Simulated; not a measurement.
Start of a relaxation of rock-salt TiN (1 1 1) on Si0.875Ge0.125, ordered (1 1 1), Sb on 2 of 4 substrate sites at each interface (film strained to the substrate, started from cuts of the bulks and a machine-learned relaxation; slabs Ge4Si32Sb4 and N28Ti28, which can lie off the formulas), prepared with a machine-learned potential:

```yaml
crystal:
  lattice:
    - [7.77865, 0.00000, -0.00035]
    - [-3.88933, 6.73651, 0.00138]
    - [-0.32532, -2.80207, 26.85627]
  atoms:
    - { symbol: Ge, position: [0.00332, 0.92742, 0.07628] }
    - { symbol: Si, position: [0.47901, 0.43148, 0.07284] }
    - { symbol: Sb, position: [0.30650, 0.62321, 0.04009] }
    - { symbol: Sb, position: [0.82832, 0.12142, 0.04223] }
    - { symbol: Si, position: [0.48037, 0.99504, 0.08021] }
    - { symbol: Si, position: [0.96899, 0.48304, 0.08188] }
    - { symbol: Si, position: [0.78338, 0.58162, 0.03461] }
    - { symbol: Si, position: [0.31066, 0.10080, 0.02981] }
    - { symbol: Ge, position: [0.67756, 0.34829, 0.19793] }
    - { symbol: Si, position: [0.17995, 0.84967, 0.19903] }
    - { symbol: Si, position: [0.00624, 0.99740, 0.16644] }
    - { symbol: Si, position: [0.50018, 0.49581, 0.16297] }
    - { symbol: Si, position: [0.17949, 0.34415, 0.19495] }
    - { symbol: Si, position: [0.67738, 0.84207, 0.19384] }
    - { symbol: Si, position: [0.50058, 0.99799, 0.16747] }
    - { symbol: Si, position: [0.00960, 0.50772, 0.16911] }
    - { symbol: Ge, position: [0.37852, 0.72739, 0.31578] }
    - { symbol: Si, position: [0.87707, 0.22677, 0.31372] }
    - { symbol: Si, position: [0.70199, 0.38414, 0.28759] }
    - { symbol: Si, position: [0.20082, 0.88578, 0.28741] }
    - { symbol: Si, position: [0.87496, 0.72878, 0.31638] }
    - { symbol: Si, position: [0.37722, 0.22973, 0.31692] }
    - { symbol: Si, position: [0.20162, 0.37744, 0.28471] }
    - { symbol: Si, position: [0.70643, 0.88304, 0.28393] }
    - { symbol: Ge, position: [0.07066, 0.10779, 0.43321] }
    - { symbol: Si, position: [0.56880, 0.60820, 0.43768] }
    - { symbol: Si, position: [0.39967, 0.76341, 0.40636] }
    - { symbol: Si, position: [0.89725, 0.26443, 0.40183] }
    - { symbol: Si, position: [0.57888, 0.11026, 0.43402] }
    - { symbol: Si, position: [0.06952, 0.60648, 0.43295] }
    - { symbol: Si, position: [0.89111, 0.75677, 0.40526] }
    - { symbol: Si, position: [0.40495, 0.26720, 0.40583] }
    - { symbol: Sb, position: [0.76731, 0.51084, 0.57047] }
    - { symbol: Sb, position: [0.28959, 0.00878, 0.55469] }
    - { symbol: Si, position: [0.07749, 0.14822, 0.52194] }
    - { symbol: Si, position: [0.56094, 0.64864, 0.52684] }
    - { symbol: Si, position: [0.22938, 0.47632, 0.56003] }
    - { symbol: Si, position: [0.77573, 0.98166, 0.56023] }
    - { symbol: Si, position: [0.63676, 0.15344, 0.52132] }
    - { symbol: Si, position: [0.08906, 0.63565, 0.52051] }
    - { symbol: N, position: [0.58645, 0.58934, 0.63298] }
    - { symbol: N, position: [0.72548, 0.32008, 0.63273] }
    - { symbol: N, position: [0.85389, 0.01973, 0.62524] }
    - { symbol: N, position: [0.15808, 0.45275, 0.62411] }
    - { symbol: N, position: [0.28632, 0.15521, 0.63050] }
    - { symbol: N, position: [0.43149, 0.88084, 0.63328] }
    - { symbol: N, position: [0.99078, 0.72461, 0.63196] }
    - { symbol: N, position: [0.69581, 0.10633, 0.71933] }
    - { symbol: N, position: [0.83588, 0.82511, 0.72160] }
    - { symbol: N, position: [0.98305, 0.53174, 0.72111] }
    - { symbol: N, position: [0.26060, 0.96055, 0.71958] }
    - { symbol: N, position: [0.40564, 0.67439, 0.71913] }
    - { symbol: N, position: [0.54542, 0.38885, 0.72194] }
    - { symbol: N, position: [0.11990, 0.24746, 0.71849] }
    - { symbol: N, position: [0.81048, 0.61939, 0.81346] }
    - { symbol: N, position: [0.95436, 0.33508, 0.81386] }
    - { symbol: N, position: [0.09654, 0.04991, 0.81351] }
    - { symbol: N, position: [0.38225, 0.47681, 0.81372] }
    - { symbol: N, position: [0.52391, 0.18971, 0.81300] }
    - { symbol: N, position: [0.66644, 0.90692, 0.81342] }
    - { symbol: N, position: [0.23927, 0.76296, 0.81321] }
    - { symbol: N, position: [0.93088, 0.13877, 0.90795] }
    - { symbol: N, position: [0.07426, 0.85106, 0.90774] }
    - { symbol: N, position: [0.21435, 0.56545, 0.90906] }
    - { symbol: N, position: [0.49986, 0.99660, 0.90900] }
    - { symbol: N, position: [0.64268, 0.70586, 0.90686] }
    - { symbol: N, position: [0.78662, 0.41962, 0.90917] }
    - { symbol: N, position: [0.35940, 0.27868, 0.90868] }
    - { symbol: Ti, position: [0.62971, 0.84448, 0.66743] }
    - { symbol: Ti, position: [0.77727, 0.56439, 0.67819] }
    - { symbol: Ti, position: [0.92075, 0.27597, 0.66632] }
    - { symbol: Ti, position: [0.20378, 0.70289, 0.66766] }
    - { symbol: Ti, position: [0.34946, 0.41757, 0.66707] }
    - { symbol: Ti, position: [0.49188, 0.13309, 0.66990] }
    - { symbol: Ti, position: [0.05722, 0.98567, 0.66813] }
    - { symbol: Ti, position: [0.75141, 0.35950, 0.76606] }
    - { symbol: Ti, position: [0.89454, 0.07944, 0.76512] }
    - { symbol: Ti, position: [0.03917, 0.79200, 0.76601] }
    - { symbol: Ti, position: [0.31898, 0.21690, 0.76510] }
    - { symbol: Ti, position: [0.46452, 0.93218, 0.76431] }
    - { symbol: Ti, position: [0.60574, 0.64873, 0.76600] }
    - { symbol: Ti, position: [0.18144, 0.50324, 0.76494] }
    - { symbol: Ti, position: [0.87037, 0.87782, 0.85821] }
    - { symbol: Ti, position: [0.01343, 0.59077, 0.85955] }
    - { symbol: Ti, position: [0.15554, 0.30734, 0.85959] }
    - { symbol: Ti, position: [0.43822, 0.73437, 0.85887] }
    - { symbol: Ti, position: [0.58368, 0.44571, 0.85907] }
    - { symbol: Ti, position: [0.72649, 0.16510, 0.85962] }
    - { symbol: Ti, position: [0.29947, 0.02147, 0.85948] }
    - { symbol: Ti, position: [0.98844, 0.39528, 0.95485] }
    - { symbol: Ti, position: [0.13058, 0.10601, 0.95063] }
    - { symbol: Ti, position: [0.27530, 0.82560, 0.95268] }
    - { symbol: Ti, position: [0.55925, 0.25408, 0.95479] }
    - { symbol: Ti, position: [0.70075, 0.96227, 0.94709] }
    - { symbol: Ti, position: [0.84701, 0.67760, 0.94862] }
    - { symbol: Ti, position: [0.41823, 0.53371, 0.94962] }
```

Level of theory: PBE (plane waves to 420 eV, PAW). Spin–orbit coupling is left out; the runs are not spin-polarised. Its k-point mesh 4×4×1, Fermi–Dirac width 0.05 eV.

Held fixed: cell quantities a, b, gamma; free forces relaxed under 0.04 eV/Å.

Q: What does it relax into, and how much energy is released?

A: The energy falls by 1.780 eV, and the end has space group P1.

```yaml
crystal:
  lattice:
    - [7.77865, -0.00003, 0.00767]
    - [-3.88935, 6.73638, 0.04025]
    - [-0.29761, -2.63105, 26.69465]
  atoms:
    - { symbol: Ge, position: [0.01640, 0.89953, 0.07641] }
    - { symbol: Si, position: [0.49885, 0.41502, 0.07521] }
    - { symbol: Sb, position: [0.32099, 0.60285, 0.04066] }
    - { symbol: Sb, position: [0.84115, 0.08701, 0.04077] }
    - { symbol: Si, position: [0.49388, 0.96509, 0.08145] }
    - { symbol: Si, position: [0.98290, 0.44637, 0.08243] }
    - { symbol: Si, position: [0.80344, 0.55398, 0.03452] }
    - { symbol: Si, position: [0.32788, 0.08894, 0.03304] }
    - { symbol: Ge, position: [0.68416, 0.30751, 0.19972] }
    - { symbol: Si, position: [0.18149, 0.80684, 0.20128] }
    - { symbol: Si, position: [0.00623, 0.95158, 0.16788] }
    - { symbol: Si, position: [0.50751, 0.45645, 0.16508] }
    - { symbol: Si, position: [0.18255, 0.29802, 0.19516] }
    - { symbol: Si, position: [0.67771, 0.79932, 0.19535] }
    - { symbol: Si, position: [0.50394, 0.95994, 0.16987] }
    - { symbol: Si, position: [0.01639, 0.46641, 0.17043] }
    - { symbol: Ge, position: [0.37342, 0.67479, 0.31620] }
    - { symbol: Si, position: [0.87462, 0.17733, 0.31417] }
    - { symbol: Si, position: [0.70330, 0.34108, 0.28979] }
    - { symbol: Si, position: [0.19987, 0.83973, 0.28984] }
    - { symbol: Si, position: [0.87249, 0.68482, 0.31831] }
    - { symbol: Si, position: [0.37606, 0.18348, 0.31830] }
    - { symbol: Si, position: [0.19984, 0.32833, 0.28441] }
    - { symbol: Si, position: [0.70173, 0.83462, 0.28446] }
    - { symbol: Ge, position: [0.07265, 0.06070, 0.43543] }
    - { symbol: Si, position: [0.56900, 0.56218, 0.44809] }
    - { symbol: Si, position: [0.39880, 0.70195, 0.40670] }
    - { symbol: Si, position: [0.89296, 0.21165, 0.40294] }
    - { symbol: Si, position: [0.56438, 0.04995, 0.43014] }
    - { symbol: Si, position: [0.06226, 0.55712, 0.42947] }
    - { symbol: Si, position: [0.87717, 0.70892, 0.40736] }
    - { symbol: Si, position: [0.40662, 0.23010, 0.40743] }
    - { symbol: Sb, position: [0.72493, 0.40901, 0.55389] }
    - { symbol: Sb, position: [0.25650, 0.92436, 0.56371] }
    - { symbol: Si, position: [0.09303, 0.11425, 0.52585] }
    - { symbol: Si, position: [0.56356, 0.62555, 0.56509] }
    - { symbol: Si, position: [0.21361, 0.43961, 0.56518] }
    - { symbol: Si, position: [0.79228, 0.96822, 0.56364] }
    - { symbol: Si, position: [0.58495, 0.05105, 0.51763] }
    - { symbol: Si, position: [0.07015, 0.57387, 0.51706] }
    - { symbol: N, position: [0.58295, 0.63378, 0.63155] }
    - { symbol: N, position: [0.72872, 0.35275, 0.62934] }
    - { symbol: N, position: [0.85730, 0.05587, 0.62710] }
    - { symbol: N, position: [0.15629, 0.48107, 0.62670] }
    - { symbol: N, position: [0.29689, 0.20245, 0.63248] }
    - { symbol: N, position: [0.42609, 0.91690, 0.62898] }
    - { symbol: N, position: [0.01506, 0.77980, 0.63096] }
    - { symbol: N, position: [0.69525, 0.14162, 0.71749] }
    - { symbol: N, position: [0.83740, 0.85677, 0.71850] }
    - { symbol: N, position: [0.98111, 0.56766, 0.71794] }
    - { symbol: N, position: [0.26607, 0.99778, 0.71905] }
    - { symbol: N, position: [0.40865, 0.71039, 0.71840] }
    - { symbol: N, position: [0.55510, 0.42844, 0.71902] }
    - { symbol: N, position: [0.12199, 0.28155, 0.71800] }
    - { symbol: N, position: [0.81064, 0.65032, 0.81165] }
    - { symbol: N, position: [0.95393, 0.36591, 0.81178] }
    - { symbol: N, position: [0.09644, 0.07991, 0.81153] }
    - { symbol: N, position: [0.38137, 0.50716, 0.81166] }
    - { symbol: N, position: [0.52550, 0.22251, 0.81163] }
    - { symbol: N, position: [0.66843, 0.93777, 0.81148] }
    - { symbol: N, position: [0.23815, 0.79399, 0.81151] }
    - { symbol: N, position: [0.92679, 0.16303, 0.90570] }
    - { symbol: N, position: [0.07079, 0.87632, 0.90580] }
    - { symbol: N, position: [0.20959, 0.58757, 0.90574] }
    - { symbol: N, position: [0.49621, 0.02042, 0.90545] }
    - { symbol: N, position: [0.64182, 0.73240, 0.90421] }
    - { symbol: N, position: [0.78453, 0.44809, 0.90565] }
    - { symbol: N, position: [0.35348, 0.30163, 0.90545] }
    - { symbol: Ti, position: [0.62969, 0.88505, 0.67122] }
    - { symbol: Ti, position: [0.78877, 0.60793, 0.67078] }
    - { symbol: Ti, position: [0.92229, 0.31163, 0.66840] }
    - { symbol: Ti, position: [0.20694, 0.73837, 0.67094] }
    - { symbol: Ti, position: [0.35314, 0.44916, 0.67162] }
    - { symbol: Ti, position: [0.49582, 0.17303, 0.67013] }
    - { symbol: Ti, position: [0.06783, 0.02685, 0.66842] }
    - { symbol: Ti, position: [0.75302, 0.39396, 0.76380] }
    - { symbol: Ti, position: [0.89606, 0.11023, 0.76369] }
    - { symbol: Ti, position: [0.03804, 0.82325, 0.76446] }
    - { symbol: Ti, position: [0.32222, 0.25210, 0.76468] }
    - { symbol: Ti, position: [0.46870, 0.96844, 0.76422] }
    - { symbol: Ti, position: [0.60836, 0.68194, 0.76441] }
    - { symbol: Ti, position: [0.18300, 0.54114, 0.76400] }
    - { symbol: Ti, position: [0.86917, 0.90567, 0.85792] }
    - { symbol: Ti, position: [0.01246, 0.62072, 0.85969] }
    - { symbol: Ti, position: [0.15203, 0.33348, 0.85905] }
    - { symbol: Ti, position: [0.43904, 0.76289, 0.85778] }
    - { symbol: Ti, position: [0.58228, 0.47762, 0.85838] }
    - { symbol: Ti, position: [0.72581, 0.19259, 0.85911] }
    - { symbol: Ti, position: [0.29762, 0.04939, 0.85860] }
    - { symbol: Ti, position: [0.98263, 0.41801, 0.95359] }
    - { symbol: Ti, position: [0.12612, 0.12802, 0.94869] }
    - { symbol: Ti, position: [0.27052, 0.84569, 0.94865] }
    - { symbol: Ti, position: [0.55486, 0.27461, 0.94959] }
    - { symbol: Ti, position: [0.69604, 0.98500, 0.94474] }
    - { symbol: Ti, position: [0.83969, 0.70027, 0.94800] }
    - { symbol: Ti, position: [0.41166, 0.55694, 0.94517] }
```
